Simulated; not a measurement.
A structure of (SrTiO3)5/(BaTiO3)1 cubic perovskite (001) superlattice on SrTiO3 (BaTiO3 held in this type, which need not be the stable form; untilted and non-polar, as the cell's symmetry holds it, where a distortion can lie lower) off equilibrium:

```yaml
crystal:
  lattice:
    - [3.93647, 0.00000, 0.00000]
    - [0.00000, 3.93647, 0.00000]
    - [0.00000, 0.00000, 23.78869]
  atoms:
    - { symbol: Sr, position: [0.00000, 0.00000, 0.00000] }
    - { symbol: O, position: [0.50000, 0.50000, 0.00000] }
    - { symbol: Ti, position: [0.50000, 0.50000, 0.08274] }
    - { symbol: O, position: [0.50000, 0.00000, 0.08274] }
    - { symbol: O, position: [0.00000, 0.50000, 0.08274] }
    - { symbol: Sr, position: [0.00000, 0.00000, 0.16548] }
    - { symbol: O, position: [0.50000, 0.50000, 0.16548] }
    - { symbol: Ti, position: [0.50000, 0.50000, 0.24821] }
    - { symbol: O, position: [0.50000, 0.00000, 0.24821] }
    - { symbol: O, position: [0.00000, 0.50000, 0.24821] }
    - { symbol: Sr, position: [0.00000, 0.00000, 0.33095] }
    - { symbol: O, position: [0.50000, 0.50000, 0.33095] }
    - { symbol: Ti, position: [0.50000, 0.50000, 0.41369] }
    - { symbol: O, position: [0.50000, 0.00000, 0.41369] }
    - { symbol: O, position: [0.00000, 0.50000, 0.41369] }
    - { symbol: Sr, position: [0.00000, 0.00000, 0.49643] }
    - { symbol: O, position: [0.50000, 0.50000, 0.49643] }
    - { symbol: Ti, position: [0.50000, 0.50000, 0.57917] }
    - { symbol: O, position: [0.50000, 0.00000, 0.57917] }
    - { symbol: O, position: [0.00000, 0.50000, 0.57917] }
    - { symbol: Sr, position: [0.00000, 0.00000, 0.66191] }
    - { symbol: O, position: [0.50000, 0.50000, 0.66191] }
    - { symbol: Ti, position: [0.50000, 0.50000, 0.74464] }
    - { symbol: O, position: [0.50000, 0.00000, 0.74464] }
    - { symbol: O, position: [0.00000, 0.50000, 0.74464] }
    - { symbol: Ba, position: [0.00000, 0.00000, 0.83095] }
    - { symbol: O, position: [0.50000, 0.50000, 0.83095] }
    - { symbol: Ti, position: [0.50000, 0.50000, 0.91726] }
    - { symbol: O, position: [0.50000, 0.00000, 0.91726] }
    - { symbol: O, position: [0.00000, 0.50000, 0.91726] }
```

Level of theory: PBE (plane waves to 420 eV, PAW). No spin–orbit coupling; the runs are not spin-polarised. Its k-point mesh 6×6×1, Fermi–Dirac width 0.01 eV.

### Question
What forces act on the atoms (eV/Å, in the order given), and what is the pressure?

### Answer
| atom | Fx | Fy | Fz |
|---|---|---|---|
| Sr1 | 0.000 | 0.000 | -0.053 |
| O2 | 0.000 | 0.000 | -0.101 |
| Ti3 | 0.000 | 0.000 | 0.009 |
| O4 | 0.000 | 0.000 | 0.004 |
| O5 | 0.000 | 0.000 | 0.004 |
| Sr6 | 0.000 | 0.000 | -0.003 |
| O7 | 0.000 | 0.000 | -0.006 |
| Ti8 | 0.000 | 0.000 | 0.000 |
| O9 | 0.000 | 0.000 | 0.000 |
| O10 | 0.000 | 0.000 | 0.000 |
| Sr11 | 0.000 | 0.000 | 0.000 |
| O12 | 0.000 | 0.000 | 0.000 |
| Ti13 | 0.000 | 0.000 | 0.000 |
| O14 | 0.000 | 0.000 | 0.000 |
| O15 | 0.000 | 0.000 | 0.000 |
| Sr16 | 0.000 | 0.000 | 0.003 |
| O17 | 0.000 | 0.000 | 0.006 |
| Ti18 | 0.000 | 0.000 | -0.009 |
| O19 | 0.000 | 0.000 | -0.004 |
| O20 | 0.000 | 0.000 | -0.004 |
| Sr21 | 0.000 | 0.000 | 0.053 |
| O22 | 0.000 | 0.000 | 0.101 |
| Ti23 | 0.000 | 0.000 | 0.301 |
| O24 | 0.000 | 0.000 | -0.211 |
| O25 | 0.000 | 0.000 | -0.211 |
| Ba26 | 0.000 | 0.000 | 0.000 |
| O27 | 0.000 | 0.000 | 0.000 |
| Ti28 | 0.000 | 0.000 | -0.301 |
| O29 | 0.000 | 0.000 | 0.211 |
| O30 | 0.000 | 0.000 | 0.211 |

Pressure: 0.66 GPa.
